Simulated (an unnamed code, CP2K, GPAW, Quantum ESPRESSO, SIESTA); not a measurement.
# One structure in several programs: TiTe2 (P1, 3 atoms in the cell)

Self-consistent single point.

```yaml
crystal:
  lattice:
    - [3.82421, 0.00000, 0.00000]
    - [-1.91210, 3.31186, 0.00000]
    - [0.00000, 0.00000, 6.71825]
  atoms:
    - { symbol: Ti, position: [0.99591, 0.00086, 0.99983] }
    - { symbol: Te, position: [0.66878, 0.33080, 0.74998] }
    - { symbol: Te, position: [0.33531, 0.66834, 0.25019] }
```

Shared settings, as the unnamed code writes them: kpoints.mp_grid.grid = 6 6 3; scf.occupations.method = gaussian; scf.occupations.width = 0.136 eV. Potentials and cutoffs stand in the table.

```
code                                                                                                                                 model  pressure (GPa)  largest force (eV/Å)       cutoff
----------------  ------------------------------------------------------------------------------------------------------------------------  --------------  --------------------  -----------
Quantum ESPRESSO                                                                       LDA (PZ), GBRV 1.5 ultrasoft (LDA) pseudopotentials           -4.52                 0.214        50 Ry
CP2K                                                  LDA (Pade form), GPW, DZVP-MOLOPT-SR-GTH basis, GTH-PADE potentials (GTH_POTENTIALS)           -3.87                 0.209  grid 600 Ry
unnamed                                                                                        LDA (PW92), default PAW files made with PBE           -4.68                 0.241       420 eV
SIESTA            LDA PW92, numerical atomic orbitals TZP, PseudoDojo LDA standard norm-conserving potentials (rewritten from UPF to PSML)           -4.53                 0.146  grid 350 Ry
GPAW                                                                         LDA (Perdew-Wang 92), GPAW PAW datasets LDA (gpaw-data 1.0.1)           -4.84                 0.248       800 eV
```

Size of the force on each atom (eV/Å): Sizes of forces hide their directions.

```tsv
code	Ti1	Te2	Te3
Quantum ESPRESSO	0.126	0.209	0.214
CP2K	0.123	0.205	0.209
unnamed code	0.123	0.235	0.241
SIESTA	0.124	0.146	0.143
GPAW	0.122	0.242	0.248
```

On the unnamed code's run: spin-orbit coupling is off. Spin polarisation is off, so a magnetic state, if there is one, cannot be reached.

The spread over the programs that give each value: pressure within 0.97 GPa; largest force within 0.102 eV/Å.

CP2K and SIESTA use small atom-centred bases, whose incompleteness enters pressures, forces and empty levels differently from a plane-wave cutoff. The unnamed code's pressure is given at a fixed set of plane waves, as the other plane-wave codes print theirs; with its correction for the finite basis it is -4.65 GPa. The same LDA comes in different parametrisations, which differ slightly. In the force vectors, SIESTA (by 0.103) lies more than 0.08 eV/Å from the median of the plane-wave programs.

The starting cell comes from a database of computed structures (which also holds hypothetical and non-ambient phases and stackings), without a prior relaxation at this level. Its atoms were displaced at random from the sites of space group no. 164.

Keys are those of the unnamed code.
